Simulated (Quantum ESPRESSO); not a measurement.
Worked example: self-consistent single point of LaGe₃Ir (I4mm, 5 atoms in the cell) in Quantum ESPRESSO.

Method of the run: PBEsol, GBRV 1.5 ultrasoft (PBESOL) pseudopotentials (plane waves; Quantum ESPRESSO).

```
CELL_PARAMETERS angstrom
     -2.23029     2.23029     5.06692
      2.23029    -2.23029     5.06692
      2.23029     2.23029    -5.06692
ATOMIC_POSITIONS crystal
  La 0.58346 0.58346 0.00000
  Ge 0.34263 0.84263 0.50000
  Ge 0.84263 0.34263 0.50000
  Ge 0.00049 0.00049 0.00000
  Ir 0.23877 0.23877 0.00000
```

Reference input (self-consistent single point, DFT, PBEsol, plane waves, GBRV 1.5 ultrasoft (PBESOL) pseudopotentials): ecutwfc = 50 Ry; ecutrho = 400 Ry; occupations = smearing; smearing = gaussian; degauss = 0.0073499 Ry; K_POINTS = automatic 5 5 5 0 0 0; conv_thr = 1e-10 Ry; mixing_beta = 0.4. This run's input differs from it in these lines:

```diff
@@ -20,3 +20,3 @@
 &electrons
- conv_thr = 1e-10
+ conv_thr = 7.3e-03
  mixing_beta = 0.4
```

Output (repeated stretches shortened):

```
     Self-consistent Calculation

     iteration #  1     ecut=    50.00 Ry     beta= 0.40

     negative rho (up, down):  3.710E-01 0.000E+00

     total energy              =    -923.17977295 Ry
     estimated scf accuracy    <       1.40486971 Ry

     iteration #  2     ecut=    50.00 Ry     beta= 0.40

     negative rho (up, down):  3.823E-01 0.000E+00

     total energy              =    -923.52760796 Ry
     estimated scf accuracy    <       1.62546931 Ry

     iteration #  3     ecut=    50.00 Ry     beta= 0.40

     negative rho (up, down):  3.797E-01 0.000E+00

     total energy              =    -923.68620467 Ry
     estimated scf accuracy    <       0.06650803 Ry

     iteration #  4     ecut=    50.00 Ry     beta= 0.40

     negative rho (up, down):  3.715E-01 0.000E+00

     total energy              =    -923.70170442 Ry
     estimated scf accuracy    <       0.01681145 Ry

     iteration #  5     ecut=    50.00 Ry     beta= 0.40

     negative rho (up, down):  3.656E-01 0.000E+00
     End of self-consistent calculation

     the Fermi energy is    13.7046 ev

!    total energy              =    -923.70206766 Ry
     estimated scf accuracy    <       0.00161138 Ry
     smearing contrib. (-TS)   =      -0.00066548 Ry
     internal energy E=F+TS    =    -923.70140218 Ry

     convergence has been achieved in   5 iterations

     negative rho (up, down):  3.656E-01 0.000E+00

     Forces acting on atoms (cartesian axes, Ry/au):

     atom    1 type  1   force =     0.00000000    0.00000000   -0.01210882
     atom    2 type  2   force =     0.00000000    0.00000000   -0.02844121
     atom    3 type  2   force =     0.00000000    0.00000000   -0.02844121
     atom    4 type  2   force =     0.00000000    0.00000000    0.06926355
     atom    5 type  3   force =     0.00000000    0.00000000   -0.00027232

   [... lines left out ...]
     Total force =     0.081006     Total SCF correction =     0.102868
   [... lines left out ...]

     negative rho (up, down):  3.656E-01 0.000E+00
          total   stress  (Ry/bohr**3)                   (kbar)     P=      -65.39
  -0.00044526   0.00000000   0.00000000          -65.50        0.00        0.00
   0.00000000  -0.00044526   0.00000000            0.00      -65.50        0.00
   0.00000000   0.00000000  -0.00044301            0.00        0.00      -65.17

   JOB DONE.
```

The run converged in 5 iterations. Against the reference run the free energy rises by 2.8 meV/atom and the largest force goes from 0.225 to 1.781 eV/Å. The full log also holds: “SCF correction compared to forces is large: reduce conv_thr to get better values”.

The starting cell comes from a database of computed structures (which also holds hypothetical and non-ambient phases and stackings), without a prior relaxation at this level. Its lattice was rescaled by up to half a per cent. One atom was moved a little off its site on purpose. Spin polarisation is off. The force above 1 eV/Å comes from the loose SCF threshold, not from the geometry: with the reference threshold the largest force is 0.225 eV/Å.

Cost on one core of a shared machine: roughly 90 s.
